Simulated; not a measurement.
For ZrAu₂ (I4/mmm, No. 139; structure not from a measured cell), PBE (PAW) gives:

```
Quantity                              Result
------------------------------  ------------
equilibrium lattice constant a       3.596 Å
lattice parameter c                  8.848 Å
cohesive energy                 4.70 eV/atom
```

Question: What does PBE-D3(BJ) (plane waves, PAW) give for the same quantities?

Answer: 
- lattice constant a: 3.547 Å (falls by 1.4 %)
- lattice parameter c: 8.771 Å (decreases by 0.9 %)
- cohesive energy: 5.33 eV/atom (goes up by 0.63 eV/atom)

Changes are worked out from the printed values.

Unless a cell is named, each level is at its own relaxed cell (PBE 19.07, PBE-D3(BJ) 18.39 Å³/atom).

Levels without +SOC leave out spin–orbit coupling, which shifts energies and cells of such heavy elements.

Caveats: the relaxation could not lower the start's symmetry, so the cell can be a saddle point above a distorted one (PBE, PBE-D3(BJ)). The program's density-functional and Hartree–Fock values are scalar-relativistic unless marked +SOC, with PAW data made under PBE.
